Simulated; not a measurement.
ZnS under load (space group I-4m2), PBEsol with spin-orbit coupling, rigid bands. Condition of this run: uniaxial stress zz = 2 GPa (compression positive) (the target of the relaxation). Band gap 2.00 eV, N_c = 1.92e18 cm⁻³ and N_v = 1.15e19 cm⁻³ at 300 K, conductivity masses along z (a = (0.00, 2.72, 2.58) Å; b = (2.72, 0.00, 2.58) Å; c = (2.72, 2.72, 0.00) Å) of 0.179 mₑ (electrons) and 0.446 mₑ (holes). Take k_BT = 0.02585 eV.

**Question.** Find the intrinsic carrier density and the intrinsic Fermi level.

**Answer.** n_i = √(N_c N_v) exp(−E_g/2k_BT) = 4.70e18 × exp(−38.68) = 7.5e1 cm⁻³. The level lies (k_BT/2) ln(N_v/N_c) = 23 meV from mid-gap (positive towards the conduction band). Each 0.1 eV added to the gap lowers n_i by a factor of 6.9.

**Question.** What thermal injection velocity √(2k_BT/πm) limits a ballistic channel along the direction named?

**Answer.** 1.27e7 cm/s for electrons and 8.06e6 cm/s for holes, a ratio of √(m_h/m_e) = 1.58, for dilute carriers.

Rigid bands with the computed gap; masses take one relaxation time for all states.
